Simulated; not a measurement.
System: CdS (model structure, started from the h-BN type, P6₃/mmc, No. 194, 4 atoms in the cell). Method: r²SCAN (plane waves, PAW).

From the output:

```
Crystal: 4 atoms, lattice volume = 96.739 Å³
Basis set: ecut = 560 eV, 2921 PW (Γ), exchange–correlation on 108×108×135 points (27 copies of the dense FFT grid, shifted against one another)
Bands: 32, of which v1, the nominal top of the filled ones, is band 26 counted from 1 (25 counted from 0)
Symmetry: 24 space group operations
Space group: P63/mmc (ITA 194), of the structure as read, at distance tolerance 4.6e-5 Å
k-points: 57 of 576
Functional: x = r2scan, c = r2scan; τ floored in thin density (d = 2e-4 eV/Å³)
SCF iter   1: F=—  HF=-18350.896659 eV  |F-HF|=—  |Δ(HF+E_count)|=         —  Δρ=6.16e-3  dr2=1.77e-2  dr2_τ=3.31e-2
SCF iter   2: F=—  HF=-18350.920620 eV  |F-HF|=—  |Δ(HF+E_count)|=   2.40e-2  Δρ=3.67e-3  dr2=6.46e-3  dr2_τ=9.51e-4
  ...
SCF iter   7: F=—  HF=-18350.923028 eV  |F-HF|=—  |Δ(HF+E_count)|=   2.43e-8  Δρ=2.39e-6  dr2=8.98e-9  dr2_τ=1.05e-9
SCF iter   8: F=-18350.923028 eV  HF=-18350.923028 eV  |F-HF|=3.82e-10  |Δ(HF+E_count)|=   5.54e-9  Δρ=5.42e-7  dr2=2.93e-10  dr2_τ=1.98e-11
SCF 1 converged in 8 iterations: F = -18350.923028 eV  dr2 = 2.93e-10
SCF converged after 8 iterations
Free energy (F): -18350.923028 eV
Internal energy: -18350.923028 eV  (E = F + TS)
E sigma→0 (E₀):  -18350.923028 eV
Fermi energy:    7.791570 eV
--- Stress (GPa, compression-positive) ---
        0.001437      -0.000000       0.000000
       -0.000000       0.001437       0.000000
        0.000000       0.000000      -0.000486
  P = ⅓ Tr σ = 0.0008 GPa (0.008 kbar)
```

Write an input file that could have produced this run (the log leaves some choices open).

This is not unique; one that fits is 
Input:
```yaml
crystal:
  lattice:
    - [4.4088724568, 0.0000003134, 0.0]
    - [-2.2044364998, 3.8181953929, 0.0]
    - [0.0, 0.0, 5.7466468137]
  atoms:
    - { symbol: Cd, position: [0.3333333333, 0.6666666667, 0.25] }
    - { symbol: Cd, position: [0.6666666667, 0.3333333333, 0.75] }
    - { symbol: S, position: [0.3333333333, 0.6666666667, 0.75] }
    - { symbol: S, position: [0.6666666667, 0.3333333333, 0.25] }
basis:
  ecutwfc: 560
  ecutrho_ratio: 4
  xc_grid: 3
kpoints:
  mp_grid: { grid: [12, 12, 4] }
  band_path:
    path:
      - [0.0, 0.0, 0.0]
      - [0.0625, 0.0, 0.0]
      - [0.125, 0.0, 0.0]
      - [0.1875, 0.0, 0.0]
      - [0.25, 0.0, 0.0]
      - [0.3125, 0.0, 0.0]
      - [0.375, 0.0, 0.0]
      - [0.4375, 0.0, 0.0]
      - [0.5, 0.0, 0.0]
      - [0.458333, 0.083333, 0.0]
      - [0.416667, 0.166667, 0.0]
      - [0.375, 0.25, 0.0]
      - [0.333333, 0.333333, 0.0]
      - [0.296296, 0.296296, 0.0]
      - [0.259259, 0.259259, 0.0]
      - [0.222222, 0.222222, 0.0]
      - [0.185185, 0.185185, 0.0]
      - [0.148148, 0.148148, 0.0]
      - [0.111111, 0.111111, 0.0]
      - [0.074074, 0.074074, 0.0]
      - [0.037037, 0.037037, 0.0]
      - [0.0, 0.0, 0.1]
      - [0.0, 0.0, 0.2]
      - [0.0, 0.0, 0.3]
      - [0.0, 0.0, 0.4]
      - [0.0, 0.0, 0.5]
      - [0.0625, 0.0, 0.5]
      - [0.125, 0.0, 0.5]
      - [0.1875, 0.0, 0.5]
      - [0.25, 0.0, 0.5]
      - [0.3125, 0.0, 0.5]
      - [0.375, 0.0, 0.5]
      - [0.4375, 0.0, 0.5]
      - [0.5, 0.0, 0.5]
      - [0.458333, 0.083333, 0.5]
      - [0.416667, 0.166667, 0.5]
      - [0.375, 0.25, 0.5]
      - [0.333333, 0.333333, 0.5]
      - [0.296296, 0.296296, 0.5]
      - [0.259259, 0.259259, 0.5]
      - [0.222222, 0.222222, 0.5]
      - [0.185185, 0.185185, 0.5]
      - [0.148148, 0.148148, 0.5]
      - [0.111111, 0.111111, 0.5]
      - [0.074074, 0.074074, 0.5]
      - [0.037037, 0.037037, 0.5]
      - [0.5, 0.0, 0.4]
      - [0.5, 0.0, 0.3]
      - [0.5, 0.0, 0.2]
      - [0.5, 0.0, 0.1]
      - [0.333333, 0.333333, 0.4]
      - [0.333333, 0.333333, 0.3]
      - [0.333333, 0.333333, 0.2]
      - [0.333333, 0.333333, 0.1]
    npoints: 1
hamiltonian:
  xc: r2scan
  dispersion: none
  pseudopotentials: { kind: paw }
scf:
  occupations: { method: fermi_dirac, width: 0.01 }
  convergence: { dr2_threshold: 0.0000000004 }
output:
  forces: true
  stress: true
  eigenvalues: true
  write_bands: true
```

The PAW data were made under PBE.

Note: the relaxation could raise the start's symmetry but not lower it, so the cell can be a saddle point.

A model structure was made by putting elements into a prototype or built by hand; it is no filed structure, need not be a known phase, and can be a saddle point held by its symmetry.

The program is a first-principles code.
